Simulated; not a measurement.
**The cutoff converged on a single layer of Te₂Mo with vacuum along c (P3m1, 3 atoms in the cell)**

```
Te2Mo
1.0
    3.54955     0.00000     0.00000
   -1.77477     3.07400     0.00000
    0.00000     0.00000    17.47149
Te Mo
2 1
Cartesian
  0.00000   2.04933  15.73695
  0.00000   2.04933   1.78454
  0.00000   0.00000   0.00000
```

Base method: LDA (PW92), default PAW files made with PBE (plane waves).

Base settings: basis.ecutwfc = 420 eV; kpoints.mp_grid.grid = 8 8 2; hamiltonian.xc = lda; hamiltonian.pseudopotentials = {kind: paw} (the program's default PAW files); scf.occupations.method = fermi_dirac; scf.occupations.width = 0.02 eV.

The count of work is k-points × plane waves × bands × iterations; it is no time.

**The cutoff for other potential files**

Level: DFT, LDA (PW92), plane waves, harder PAW files (source: dft) made with PBE.

In this ladder: hamiltonian.pseudopotentials = {kind: paw, source: dft}.

The second cell is the first with its lattice scaled by 0.98, vacuum included. Pressures are averaged over the whole cell with its vacuum, so they are no pressures of bulk Te₂Mo.

The mesh stays at the base's, so the ladder's end is converged at best in this setting alone.

The first pressure column holds the program's estimate of the finite-basis (Pulay) stress, which hides part of the cutoff error; the other is without it.

Only quantities that move along the ladder and can be compared are tabulated.

```tsv
basis.ecutwfc	free energy less the last step's (meV/atom)	energy of the compressed cell less the first (meV/atom)	pressure (GPa)	pressure without the Pulay estimate (GPa)	largest difference of a force vector from the last step's (eV/Å)	count of work / last
290 eV	15420.82	4.67	-1.20	-157.30	0.027	0.11
350 eV	4168.22	-1.90	-1.18	-57.50	0.118	0.15
450 eV	313.95	9.09	-0.85	-7.87	0.001	0.21
545 eV	11.21	9.60	-0.84	-1.26	0.000	0.28
640 eV	1.12	9.61	-0.84	-0.84	0.000	0.36
770 eV	0.88	9.61	-0.84	-0.84	0.000	0.46
960 eV	0.33	9.61	-0.84	-0.84	0.000	0.65
1280 eV	0.00	9.61	-0.84	-0.84	0.000	1.0
```

Coarsest basis.ecutwfc that holds the free energy within 2 meV/atom of the last step, with all finer ones: 640 eV, at 0.36 of the last step's count of work; the step before is off by 11 meV/atom.

Coarsest basis.ecutwfc that holds the pressure without the Pulay estimate within 0.5 GPa of the last step, with all finer ones: 545 eV, at 0.28 of the last step's count of work; the step before is off by 7.0 GPa.

Coarsest basis.ecutwfc that holds the energy of the compressed cell less the first within 0.2 meV/atom of the last step, with all finer ones: 545 eV, at 0.28 of the last step's count of work; the step before is off by 0.52 meV/atom.

The energy difference between the two cells stays within 1 meV/atom of the last step's from 450 eV on, the total only from 770 eV on: much of the error is common to both cells and cancels.

At the lowest cutoff the pressure without the Pulay estimate lies 156 GPa under the last step's, the usual sign of Pulay stress in an incomplete plane-wave basis.

On the base run: the starting cell comes from a database of computed structures (which also holds hypothetical and non-ambient phases and stackings), without a prior relaxation at this level. Its lattice was rescaled by up to half a per cent. One atom was moved a little off its site on purpose. Spin polarisation is off.

Keys are those of the program.
